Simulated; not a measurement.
Start from WSe₂ (space group P6_3/mmc, No. 194; a = 3.2305 Å, c = 12.4111 Å; layered, stacked along the Cartesian z axis). Axes: x lies along a and z along c of the hexagonal cell.

All numbers come from PBEsol-D3(BJ), PAW, 420 eV (scalar-relativistic without spin-orbit coupling).

Before the change:

The band gap is 0.67 eV, the volume per atom is 18.70 Å³ and the width of the top valence band is 1.64 eV. The gap character comes out as indirect, Γ → K–Γ (47 % along).

Perturbation: compressive biaxial strain of 3.00 % in the plane normal to [001], as in epitaxy on a mismatched substrate; the out-of-plane cell vector and the atoms relax.

### Question
What does the calculation give for the band gap, volume per atom, width of the top valence band, in-plane stress and gap character after the change?

### Answer
The band gap grows by 0.03 eV, from 0.67 eV to 0.70 eV; the volume per atom falls by 0.883 Å³, from 18.70 Å³ to 17.81 Å³; the width of the top valence band shrinks by 0.382 eV (1.64 eV → 1.25 eV); the mean in-plane stress (compression positive) amounts to +8.8 GPa; the gap character changes from indirect, Γ → K–Γ (47 % along) to indirect, K → K–Γ (44 % along).

With W present, leaving out spin-orbit coupling can change the band edges. Whether these cells are dynamically stable was not tested.
